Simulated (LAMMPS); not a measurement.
Size series of Si (diamond structure), shape sphere, heated in steps. The heating is very fast, as usual in MD, and the temperatures hold for this rate. The energy above bulk is that of the sphere cut from the crystal, at zero temperature before any heating.

Level of theory: classical MD, pair style sw, file Si.sw; code LAMMPS.

```json
[
 {"atoms": "87", "melting temperature": "-", "energy above bulk": "0.947 eV/atom", "surface mobile from": "1012 K"},
 {"atoms": "175", "melting temperature": "-", "energy above bulk": "0.719 eV/atom", "surface mobile from": "1164 K"},
 {"atoms": "705", "melting temperature": "about 1490 K (steps of 51 K)", "energy above bulk": "0.461 eV/atom", "surface mobile from": "1316 K"},
 {"atoms": "1683", "melting temperature": "about 1590 K (steps of 51 K)", "energy above bulk": "0.374 eV/atom", "surface mobile from": "1518 K"}
]
```

Caution (2 of the 4 rows): the potential energy dips on heating as the particle rearranges, so no melting point is read from it. These two particles (87 and 175 atoms) rearrange to energies below those of the unheated spheres listed. Both have lost their diamond order at the "surface mobile" temperature, the 87-atom one long before, so for them it marks motion in a disordered particle, not on the surface of a crystal.
